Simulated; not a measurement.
Li on the 1x1 (111) surface of fcc Ni, ferromagnetic, one in a 1x1 cell, started at the site 'hollow Ni-Ni-Ni over Ni at depth 4.0 Å'

All values below come from PBE (plane waves to 420 eV, PAW).

Model: 5-atom slab, 6.0 Å thick at the start under the adsorbate (thin: gaps and levels are the slab's own), 14x14x1 mesh, Fermi-Dirac 0.1 eV, dipole correction, 2 atoms held, the rest relaxed; held to the start's symmetry, so lower structures may exist; spin-polarised, no spin-orbit, no U, no dispersion correction. At the end it is bonded to 3 Ni. In PBE it is, or lies within 0.03 eV of, the lowest of the starts that converged.

| Quantity | Result |
|---|---|
| adsorption energy against an atom of bcc Li | -0.25 eV |
| work function of the top face | 4.12 eV |
| change of the work function | -0.96 eV |
| change of the step from the bottom to the top vacuum level, against the clean slab | -0.94 eV |
| energy released by relaxation | 0.030 eV |
| height of the binding atom over the mean of the host atoms within 0.3 Å of the top one | 2.010 Å |
| magnetic moment of the cell | 2.20 μB |
| distance from the binding atom to the nearest host atom in each of the top three Ni layers, from the top down | Ni at 2.47 Å, Ni at 4.30 Å, Ni at 6.08 Å |
| largest move of a host atom | 0.04 Å |
| cost | very roughly 100 core-seconds |

A negative adsorption energy means that the adsorbate is more stable on the surface than in its reference.
